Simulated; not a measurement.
# A computed series for ZnTe: response to strain

Base system: ZnTe in the zinc blende structure (space group F-43m, No. 216; a = 6.179 Å). Axes: x, y, z lie along the cube axes.

Strains are applied to the cell and any free atomic positions relax; under biaxial strain the out-of-plane vector relaxes too; under stress the whole cell relaxes.

All numbers come from PBE (PAW; 420 eV plane waves; no spin-orbit coupling).

Notes on the quantities. pressure: mean of the normal stresses, compression positive.

```json
[
 {"case": "base", "band gap": "1.08 eV", "pressure": "0.0 kbar", "volume per atom": "29.49 Å³"},
 {"case": "biaxial strain −1.00 %, plane normal [111], relaxed out of plane", "band gap": "1.11 eV", "pressure": "6.5 kbar", "volume per atom": "29.07 Å³"},
 {"case": "isotropic strain −0.73 %", "band gap": "1.18 eV", "pressure": "10.0 kbar", "volume per atom": "28.85 Å³"},
 {"case": "tensor shear ε_xy = −1.56 %", "band gap": "___", "pressure": "0.2 kbar", "volume per atom": "29.48 Å³"},
 {"case": "uniaxial stress, 3 GPa compression along x", "band gap": "___", "pressure": "–", "volume per atom": "___"},
 {"case": "tensor shear ε_xz = +1.32 %", "band gap": "0.99 eV", "pressure": "0.1 kbar", "volume per atom": "29.49 Å³"}
]
```

Question: Some entries are withheld; estimate them.

Answer: 
- tensor shear ε_xy = −1.56 %, band gap: 0.98 eV
- uniaxial stress, 3 GPa compression along x, band gap: 0.88 eV
- uniaxial stress, 3 GPa compression along x, volume per atom: 28.70 Å³

Spin-orbit coupling, missing from the scalar runs, can matter with Te. Stability under load was not tested beyond the relaxation.
